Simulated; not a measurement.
## How the high-frequency dielectric constant of SiO₂ (P4₁2₁2, No. 92) moves with the method

No measured value is used here.

| level (code) | value | cell (Å³/atom) |
|---|---|---|
| LDA | 2.32 | 14.00 |
| PBE | 2.23 | 15.31 |
| PBEsol | … | 14.80 |
| r²SCAN | 2.20 | 14.31 |

Problem. Complete the blanks.

Solution. 
- PBEsol, value: 2.27

For crystals that are not cubic the mean over three axes is given.  Each level is taken at its own relaxed cell. Cutoffs differ between the levels. The program's density-functional and Hartree–Fock values are scalar-relativistic unless marked +SOC, with PAW data made under PBE.
